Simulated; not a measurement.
# Response to strain in MnCoSi

The parent structure is MnCoSi (space group Pnma, No. 62; a = 5.611 Å, b = 3.600 Å, c = 6.778 Å; ferromagnetic). Axes: x, y, z lie along a, b, c of the conventional cell.

Strains are applied to the cell and any free atomic positions relax.

Level of theory: PBEsol, PAW, cutoff 420 eV, scalar-relativistic without spin-orbit coupling.

Notes on the quantities. pressure: mean of the normal stresses, compression positive; energy relative to the base: free energy F.

| variant | pressure | volume per atom | largest site moment | energy relative to the base |
|---|---|---|---|---|
| base | 0.0 GPa | 11.41 Å³ | 2.64 μB | 0 meV/atom |
| isotropic strain −1.00 % | 5.7 GPa | 11.07 Å³ | 2.50 μB | +5.9 meV/atom |
| uniaxial strain ε_xx = −0.58 % | 1.0 GPa | 11.34 Å³ | 2.62 μB | +0.3 meV/atom |
| uniaxial strain ε_zz = −2.52 % | 5.3 GPa | 11.12 Å³ | 2.52 μB | +7.9 meV/atom |

Other magnetic orders, which the real material may have, were not ruled out. Without a gap, meshes like the base's 7×10×6 leave anisotropic stresses uncertain by several tenths of a GPa, and small strain energies with them. Whether these cells are dynamically stable was not tested.
